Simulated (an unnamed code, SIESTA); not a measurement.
**Code comparison for SrYMg₆ (Amm2, 8 atoms in the cell)**

Relaxation of cell and atoms.

```xyz
8
Lattice="5.2601 0.0000 0.0000 0.0000 3.5464 5.8439 0.0000 -3.5464 5.8439" Properties=species:S:1:pos:R:3 pbc="T T T"
Sr     0.0000     0.0000     6.9907
Y      2.6301     0.0000    10.5650
Mg     2.6301    -1.9715     7.7626
Mg     2.6301     1.9715     7.7626
Mg     2.6301     0.0000     4.7432
Mg     0.0000    -1.6393     3.9782
Mg     0.0000     1.6393     3.9782
Mg     0.0000     0.0000     0.9710
```

Shared settings, as the unnamed code writes them: kpoints.mp_grid.grid = 4 3 3; scf.occupations.method = fermi_dirac; scf.occupations.width = 0.0073 Ry. Potentials and cutoffs stand in the table.

| code | model | final volume (Å³/atom) | cutoff |
|---|---|---|---|
| SIESTA | LDA PW92, numerical atomic orbitals DZP, PseudoDojo LDA standard norm-conserving potentials (rewritten from UPF to PSML) | 26.73 | grid 350 Ry |
| unnamed code | LDA (PW92), PAW files made with PBE | 25.27 | 30.9 Ry |

The spread over the programs that give each value: final volume within 1.46 Å³/atom.

SIESTA uses small atom-centred bases, whose incompleteness enters pressures, forces and empty levels differently from a plane-wave cutoff. The programs treat the finite-basis stress differently while the cell relaxes: the unnamed code adds an estimate of it.

The starting cell comes from a database of computed structures (which also holds hypothetical and non-ambient phases and stackings), without a prior relaxation at this level.

Keys are those of the unnamed code.
